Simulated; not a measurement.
The reference is InAgTe2 in the chalcopyrite structure (space group I-42d, No. 122; a = 6.354 Å, c = 12.637 Å). Axes: x, y, z lie along a, b, c of the conventional cell.

Method: Kohn–Sham DFT with the LDA functional, run with PAW and 420 eV plane waves, without spin-orbit coupling.

For the base (k-points in the reciprocal basis of the primitive cell):

* **Valley order**: Γ 0.04 eV; X (0, 0, 1/2) 0.80 eV; M (1/2, 1/2, 1/2) 1.43 eV

The change: the cell is stretched by 0.75 % along x with no lateral relaxation; the atoms relax in the strained cell.

Task: Estimate the effect on the energy relative to the base.

Result: The energy increases by 0.4 meV/atom.

Task: What happens to the valley order?

Result: The valley order (the lowest conduction-band minima on the path, energy above the VBM, named in the base's zone, where (0, 0, 1/2) and (1/2, 1/2, 0) are equivalent X points) changes from Γ 0.04 eV; X (0, 0, 1/2) 0.80 eV; M (1/2, 1/2, 1/2) 1.43 eV to Γ 0.01 eV; X (1/2, 1/2, 0) 0.79 eV; M (1/2, 1/2, 1/2) 1.41 eV.

Spin-orbit coupling, missing from the scalar runs, can matter with Te. Stability against distortions was not tested. All final runs are without spin polarisation.
